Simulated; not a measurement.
Point-defect migration in wurtzite BeO

Some mobile defects of wurtzite BeO. Calculation: PBE, PAW (plane waves to 420 eV).

Barriers are those of the lowest checked hop between equivalent sites, from the lowest site run (climbing-image NEB, static, fixed cells, no finite-size terms; on the finer meshes named, energies are single points at the band's geometries). One hop need not carry long-range diffusion, and untried routes could be lower. Saddle orders were checked for a part of the study's bands only and are not shown. Vacancies start on their lattice site; split forms were not set up. Charge states are imposed.

| Defect | Route | Hop (Å) | Direction in the unit cell | Neighbours at the saddle | Cell | Barrier (eV) |
|---|---|---|---|---|---|---|
| interstitial Cu, charge +1 | Cu moves farthest | 1.23 | (0.00, 0.45, 0.00) | Be at 2.07, Be at 2.09, Be at 2.14, Be at 2.27, Be at 2.41; O at 1.89, O at 1.90, O at 1.98, O at 2.26, O at 2.29, O at 2.42 Å | 72 sites, 2×2×2 shifted along c | 0.44 |
| interstitial H, charge -1 | H moves farthest | 2.71 | (-1.00, 0.00, 0.00) | Be at 1.29, Be at 1.46; O at 1.81, O at 1.98 Å | 72 sites, 2×2×2 shifted along c | 1.22 |
| Be vacancy, charge -2 | a nearby Be jumps into the vacancy | 2.60 | (-0.64, -0.32, 0.48) | O at 1.45, O at 1.52 Å | 72 sites, 2×2×2 shifted along c | 1.54 |
| O vacancy, charge +2 | a nearby O jumps into the vacancy | 2.71 | (0.33, -0.33, 0.50) | Be at 1.46, Be at 1.55 Å | 72 sites, 2×2×2 shifted along c | 2.16 |
